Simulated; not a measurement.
The parent structure is SnS in the GeS type structure (space group Pnma, No. 62; a = 11.155 Å, b = 4.000 Å, c = 4.261 Å).

(Cell as relaxed with PBE-D3(BJ).)

Levels (PAW, earlier PAW set): PBE-D3(BJ) (420 eV, scalar-relativistic without spin-orbit coupling); PBEsol-D3(BJ) (420 eV, no SOC).

Each level relaxes its own structure.

| base | PBE-D3(BJ) | PBEsol-D3(BJ) |
|---|---|---|
| volume per atom | 23.77 Å³ | 22.17 Å³ |
| band gap | 0.70 eV | 0.30 eV |

Perturbation: a free-standing slab of 1 layer (4 atoms, 4 a layer) is cut normal to the stacking axis, with 15 Å of vacuum and the in-plane cell relaxed.

```json
[
 {"quantity": "shift of the gap caused by the change", "PBE-D3(BJ)": "+0.95 eV", "PBEsol-D3(BJ)": "+0.93 eV"},
 {"quantity": "band gap", "PBE-D3(BJ)": "1.65 eV", "PBEsol-D3(BJ)": "1.23 eV"},
 {"quantity": "gap character", "PBE-D3(BJ)": "indirect, Γ → Γ–X (80 % along)", "PBEsol-D3(BJ)": "indirect, k = (0, 3/8, 0) in the run's primitive reciprocal basis → Γ"},
 {"quantity": "smallest direct gap", "PBE-D3(BJ)": "1.79 eV", "PBEsol-D3(BJ)": "1.32 eV"}
]
```

PBE-D3(BJ)'s shift of the gap caused by the change lies 0.02 eV above PBEsol-D3(BJ)'s; PBE-D3(BJ)'s band gap lies 0.42 eV above PBEsol-D3(BJ)'s; they disagree on the gap character; PBE-D3(BJ)'s smallest direct gap lies 0.47 eV above PBEsol-D3(BJ)'s. The two levels end in clearly different cell shapes (a soft spacing or a collapse), which may drive these differences. Neither level is exact; PBEsol-D3(BJ) is the comparison here, not a measurement.

Stability against distortions was not tested. A zero or small gap of SnS can be the functional's error rather than a property of the material. k-point labels follow each cell's own Brillouin zone.
